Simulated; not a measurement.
**Ca2ZnN2 (I4/mmm, No. 139)**

Level of theory: r²SCAN (plane waves, PAW).

Run with plane-wave cutoff 560 eV, 14×14×14 k mesh, Fermi–Dirac smearing 0.01 eV, scalar-relativistic PAW data made under PBE.

Cell: relaxed at this level.

```
Quantity                                                  Value
-------------------------------------------  ------------------
band gap                                     1.01 eV (indirect)
smallest direct gap on the k points sampled             1.37 eV
equilibrium lattice constant a                          3.572 Å
c axis length                                          12.500 Å
```

Computed values are for the static lattice.

Cost on a shared machine: roughly 90 core-seconds.
